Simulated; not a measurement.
Starting structure for NH3 on the 1x1 (111) surface of fcc Ag, one in a 2x2 cell, started at the site 'top Ag'.

```yaml
crystal:
  lattice:
    - [5.86677, 0.00000, 0.00000]
    - [-2.93338, 5.08077, 0.00000]
    - [0.00000, 0.00000, 26.50000]
  atoms:
    - { symbol: Ag, position: [0.16667, 0.33333, 0.36572] }
    - { symbol: Ag, position: [0.16667, 0.83333, 0.36572] }
    - { symbol: Ag, position: [0.66667, 0.33333, 0.36572] }
    - { symbol: Ag, position: [0.66667, 0.83333, 0.36572] }
    - { symbol: Ag, position: [0.33333, 0.16667, 0.45551] }
    - { symbol: Ag, position: [0.33333, 0.66667, 0.45551] }
    - { symbol: Ag, position: [0.83333, 0.16667, 0.45551] }
    - { symbol: Ag, position: [0.83333, 0.66667, 0.45551] }
    - { symbol: Ag, position: [0.00000, 0.00000, 0.54449] }
    - { symbol: Ag, position: [0.00000, 0.50000, 0.54449] }
    - { symbol: Ag, position: [0.50000, 0.00000, 0.54449] }
    - { symbol: Ag, position: [0.50000, 0.50000, 0.54449] }
    - { symbol: Ag, position: [0.16667, 0.33333, 0.63428] }
    - { symbol: Ag, position: [0.16667, 0.83333, 0.63428] }
    - { symbol: Ag, position: [0.66667, 0.33333, 0.63428] }
    - { symbol: Ag, position: [0.66667, 0.83333, 0.63428] }
    - { symbol: N, position: [0.16667, 0.33333, 0.73541] }
    - { symbol: H, position: [0.32689, 0.33333, 0.74975] }
    - { symbol: H, position: [0.16667, 0.49356, 0.74975] }
    - { symbol: H, position: [0.00644, 0.17311, 0.74975] }
```

The numbers are results of PBE (plane waves to 420 eV, PAW), not measurements.

Set-up: 20 atoms, 7.1 Å thick at the start under the adsorbate (thin: gaps and levels are the slab's own); mesh 6x6x1; 0.1 eV smearing; dipole correction on; 8 atoms held, the rest relaxed; start symmetry kept, larger cells not searched; no spin, no spin-orbit, no U, no dispersion correction. Held atoms (counted from 1): 1, 2, 3, 4, 5, 6, 7, 8.

**Question.** Which atoms move most when this structure relaxes, how far, and what energy is gained?

**Answer.** the energy falls by 0.040 eV. At the end it is bonded to Ag. In PBE it is, or lies within 0.03 eV of, the lowest of the starts that converged. Moves over a fifth of the largest (Å, atoms counted from 1):

```
atom     Δx     Δy     Δz
----  -----  -----  -----
H18    0.02  -0.01  -0.16
H19    0.00   0.02  -0.16
H20   -0.02  -0.01  -0.16
N17    0.00   0.00  -0.13
Ag13   0.00   0.00   0.07
```

Path of the relaxation:

```tsv
step	E − E_final (eV)	largest force component (eV/Å)
1	0.040	0.407
2	0.004	0.091
3	0.001	0.133
4	0.000	0.065
6	0.000	0.066
8	0.000	0.013
```
